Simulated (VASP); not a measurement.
CaF2: stress against strain

CaF2 (fluorite, Fm-3m, 13.987 Å³/atom and stress up to 0.12 GPa in the relaxed cell, cube axes along x, y and z) under a strain ε along a cube axis (axis z), the other axes held. PBE in VASP (plane waves, PAW), 600 eV, 10×10×10 Γ-centred mesh, Gaussian smearing 0.05 eV; ions are relaxed, or left where forces stay under 0.02 eV/Å, within the symmetry of each cell. Stress is positive for a compressed cell.

Here s stands for strain and y for stress zz.

```csv
strain (%),stress zz (GPa)
-3.00,?
-1.50,2.26
-1.00,1.45
-0.50,0.65
0.00,-0.12
0.50,-0.88
1.00,-1.63
1.50,-2.36
```

Task: Using a straight line, estimate the missing y at s = -3.00 from the other rows, showing the fit.

Result: Means: s 0, y -0.090. About the means, the sum of products is -10.775 and the sum of squares of s is 7.0000; the slope is their ratio. Least squares gives y = -0.090 - 1.5393·s. Residuals (row less fit): 0.041, 0.001, -0.030, -0.030, -0.020, -0.001, 0.039; standard error 0.033 (degrees of freedom: 5). The slope gives the elastic constant C11 = 154 ± 1 GPa (± standard error of the fit, which holds the terms cut off). At the withheld row, y = -0.090 - 1.5393 × (-3.0) = 4.528 GPa. The calculation gives 4.81 GPa, 0.282 GPa above the prediction (3.9 % of the range of y in the table). The row lies outside the fitted rows, so this is an extrapolation. From the scatter of the fitted rows alone, a prediction at this place has a standard error of 0.051 GPa, so the miss is 5.5 times that.

A polynomial of degree 2 through the 12 other runs of the series gives 4.79 there, so most of the miss is curvature that the fit leaves out. Rows are the converged runs of the series near zero and its far end, less any whose ions stayed unrelaxed beside relaxed ones; series whose fitted rows scatter by over a few per cent of the range, as at a crossing or softening among them, aren't shown in this form. Most that stay on the fit to the last digits aren't either.
